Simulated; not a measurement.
**ferroelectric LiNbO3: the defect Zr on the Li site (Zr_Li)**

All values below come from PBE, PAW (plane waves to 420 eV). A supercell of 120 sites (2×2×1 repeats of a cell of 30 atoms) was used; the energies come from a 2×2×2 Γ-centred sampling of its zone. Site at the start: the Li site. Finite-size correction: monopole term and site-potential alignment. Dielectric constants: PBE linear response of the host. Host gap at this level: 3.53 eV. A cell of this size leaves errors of a few tenths of an eV. PBE underestimates the host's gap, which shifts levels and can delocalise carriers. Spin–orbit coupling is left out. Each state is the lowest found from its start.

Charges with a result: +3, +2, +1. Others weren't obtained, and one of them could lie lower, also by skipping a charge.

```
charge         moment (μB)  point group  largest move off a lattice site (Å)  image correction with alignment (eV)
------  ------------------  -----------  -----------------------------------  ------------------------------------
+3      not spin-polarised           C3                                 0.18                                  1.01
+2                     1.0            –                                 0.19                                  0.62
+1†     not spin-polarised            –                                 0.21                                  0.29
```

† Not settled in this cell, so no level is given: charge +1: carriers not clearly localised.

Point groups are those of the whole cell at tolerances of 0.03 and 0.1 Å ("near" where only the looser one holds); none is given for unsettled states.

Transition levels above the valence-band maximum: ε(+3/+2) = 3.17 eV. Its distance below the conduction band is no larger than the change in the finite-size correction between the two charges, so it doesn't show that the defect binds the electron. With a charge missing or unsettled, these needn't be thermodynamic levels.

Flagged in the runs: a host whose relaxation on this sampling wasn't shown to rest, a strain field that reaches the edge of the cell.

All states together cost roughly 8 core-hours.
